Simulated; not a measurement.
A calculation on WBr₆ (R-3, No. 148; structure not from a measured cell) returned lattice constant a 6.382 Å, lattice parameter c 17.476 Å, equilibrium volume per atom 29.35 Å³/atom.

### Question
Which level of theory produced these numbers?
A) LDA
B) r²SCAN-D4
C) r²SCAN
D) r²SCAN+rVV10

### Answer
D, r²SCAN+rVV10

The others give: LDA 6.186 Å, 16.807 Å, 26.52 Å³/atom; r²SCAN-D4 6.451 Å, 17.639 Å, 30.27 Å³/atom; r²SCAN 6.560 Å, 17.897 Å, 31.77 Å³/atom.

Unless a cell is named, each level is at its own relaxed cell (LDA 26.52, r²SCAN 31.77, r²SCAN-D4 30.27, r²SCAN+rVV10 29.35 Å³/atom).

Caveats: the relaxation could not lower the start's symmetry, so the cell can be a saddle point above a distorted one (LDA, r²SCAN-D4, r²SCAN, r²SCAN+rVV10). The program's density-functional and Hartree–Fock values are scalar-relativistic unless marked +SOC, with PAW data made under PBE.
